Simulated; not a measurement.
Consider a 24-atom cell of (Ti,Zr)O2 started in the rutile structure, site fractions Ti 0.250, Zr 0.750, short-range order -0.33 among the nearest mixed sites of the first mixed sublattice (0 is random, a negative value favours unlike neighbours), space group Pmm2 at the end, an ordered arrangement that its symmetry holds. Its start:

```yaml
crystal:
  lattice:
    - [4.86765, 4.86765, 0.00000]
    - [-4.86276, 4.86276, 0.00000]
    - [0.00000, 0.00000, 6.41284]
  atoms:
    - { symbol: Ti, position: [0.00000, 0.00000, 0.00706] }
    - { symbol: Zr, position: [0.00000, 0.00000, 0.49978] }
    - { symbol: Zr, position: [0.50000, 0.50000, 0.00182] }
    - { symbol: Zr, position: [0.50000, 0.50000, 0.49559] }
    - { symbol: Ti, position: [0.50000, 0.00000, 0.25019] }
    - { symbol: Zr, position: [0.50000, 0.00000, 0.75587] }
    - { symbol: Zr, position: [0.00000, 0.50000, 0.24650] }
    - { symbol: Zr, position: [0.00000, 0.50000, 0.75297] }
    - { symbol: O, position: [0.30156, 0.00000, 0.01429] }
    - { symbol: O, position: [0.30967, 0.00000, 0.48605] }
    - { symbol: O, position: [0.80203, 0.50000, 0.99991] }
    - { symbol: O, position: [0.80509, 0.50000, 0.49928] }
    - { symbol: O, position: [0.50000, 0.29228, 0.24950] }
    - { symbol: O, position: [0.50000, 0.30408, 0.74848] }
    - { symbol: O, position: [0.00000, 0.80962, 0.23384] }
    - { symbol: O, position: [0.00000, 0.81122, 0.76377] }
    - { symbol: O, position: [0.50000, 0.70772, 0.24950] }
    - { symbol: O, position: [0.50000, 0.69592, 0.74848] }
    - { symbol: O, position: [0.00000, 0.19039, 0.23384] }
    - { symbol: O, position: [0.00000, 0.18878, 0.76377] }
    - { symbol: O, position: [0.69844, 0.00000, 0.01429] }
    - { symbol: O, position: [0.69033, 0.00000, 0.48605] }
    - { symbol: O, position: [0.19797, 0.50000, 0.99991] }
    - { symbol: O, position: [0.19491, 0.50000, 0.49928] }
```

The numbers are results of PBE (plane waves to 420 eV, PAW), not measurements. Spin–orbit coupling is left out; the runs are not spin-polarised; PBE gaps are too small against experiment. Its k-point mesh 4×4×4, Fermi–Dirac width 0.01 eV.

Task: Predict the alloy's volume, bond lengths and gap.

Result: The volume per atom is 12.50 Å³ and the O–Zr bonds (within 1.22 times the sum of covalent radii) is 2.108 Å on average, from 2.073 to 2.223 (36). The O–Ti bonds (within 1.22 times the sum of covalent radii) is 2.019 Å on average, from 1.918 to 2.111 (12) and the PBE gap over the mesh and listed points off it comes out as 2.42 eV.
